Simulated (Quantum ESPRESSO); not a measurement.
Quantum ESPRESSO 7.5 runs on several systems. Levels: (1) DFT, PBE, plane waves, SSSP 1.1.2 efficiency PBE; (2) DFT, PBE, plane waves, PseudoDojo 0.5 standard norm-conserving PBE (local tails restored to the Coulomb form). Common settings: task = scf, tprnfor = true, tstress = false, diagonalization = david (default), mixing_mode = plain (default), mixing_beta = 0.7 (default), mixing_ndim = 8 (default).

One run each, counts alone.

```
no.                                                                                                                                                            system                              kind  level  k_points  ecutwfc  ecutrho  occupations  smearing   degauss    conv_thr           cell edges (Å)  k-points computed  bands  electrons   layout  SCF iterations
---  ----------------------------------------------------------------------------------------------------------------------------------------------------------------  --------------------------------  -----  --------  -------  -------  -----------  --------  --------  ----------  -----------------------  -----------------  -----  ---------  -------  --------------
1                                                                                         Al(111) slab of 11 layers, 1x1, atoms displaced (Al11), unrelaxed, 11 atoms              metal, slab or sheet    (1)     5×5×1    45 Ry   360 Ry     smearing        mv   0.02 Ry  1.1e-08 Ry  2.9×2.9×47.4, vacuum 24                 13     21         33  8 ranks              76
2                                                                                  unreconstructed Si(100) slab of 3 layers, 1x1, atoms displaced, unrelaxed, 3 atoms  group-14 elements, slab or sheet    (1)     6×6×1    45 Ry   360 Ry     smearing        mv   0.02 Ry    3e-09 Ry  3.8×3.8×26.7, vacuum 24                 20     10         12  8 ranks              11
3                                                                                                                           MoS2 sheet, 1x1, atoms displaced, 3 atoms           compound, slab or sheet    (2)     5×5×1    80 Ry   320 Ry        fixed   not set   not set    3e-09 Ry  3.2×3.2×33.1, vacuum 30                 13     13         26  8 ranks              18
4                                             diamond-structure Si with 4 P on Si sites, atoms displaced (Si12P4), unrelaxed at the host's lattice constant, 16 atoms                    compound, bulk    (2)     3×3×3    44 Ry   176 Ry     smearing  gaussian  0.005 Ry  1.6e-08 Ry              7.7×7.7×7.7                 14     41         68  8 ranks              13
5                                                            diamond-structure Si with 2 Ge on Si sites (Si14Ge2), unrelaxed at the host's lattice constant, 16 atoms           group-14 elements, bulk    (1)     2×2×2    45 Ry   360 Ry     smearing  gaussian  0.005 Ry  1.6e-08 Ry              7.7×7.7×7.7                  4     50         84  8 ranks              11
6    rock-salt NiO (type II order), antiferromagnetic (Ni4O4), 8 atoms, spin-polarised from an antiferromagnetic start (nspin = 2, starting_magnetization ±0.2 on Ni)    compound, bulk, spin-polarised    (1)     3×5×5    45 Ry   360 Ry     smearing  gaussian  0.005 Ry    8e-09 Ry             10.2×5.1×5.1                 24     58         96  8 ranks              21
7                                                      bcc Fe (Fe8), 8 atoms, spin-polarised from a ferromagnetic start (nspin = 2, starting_magnetization 0.3 on Fe)       metal, bulk, spin-polarised    (1)     3×3×3    45 Ry   360 Ry     smearing        mv   0.02 Ry    8e-09 Ry              5.0×5.0×5.0                  4     77        128  8 ranks              15
```

Changes, each made alone in every run:
A. mixing_beta: 0.7 (default) → 0.2

Question: Where does each change help in SCF iterations, and where does it hurt (bar: 25 % and three or more)?

Answer: 
- A helps for no system and costs for 2, 3, 5; within the bar: 1, 4, 6, 7.

| no. | before | A (ratio) |
|---|---|---|
| 1 | 76 | 79 (1.0) |
| 2 | 11 | 14 (1.3) |
| 3 | 18 | 26 (1.4) |
| 4 | 13 | 13 (1.0) |
| 5 | 11 | 14 (1.3) |
| 6 | 21 | 17 (0.81) |
| 7 | 15 | 18 (1.2) |

Pairs with a ratio agree in their result (bars such as 1.0 meV/atom in energy, 0.020 μB/atom in absolute magnetization).
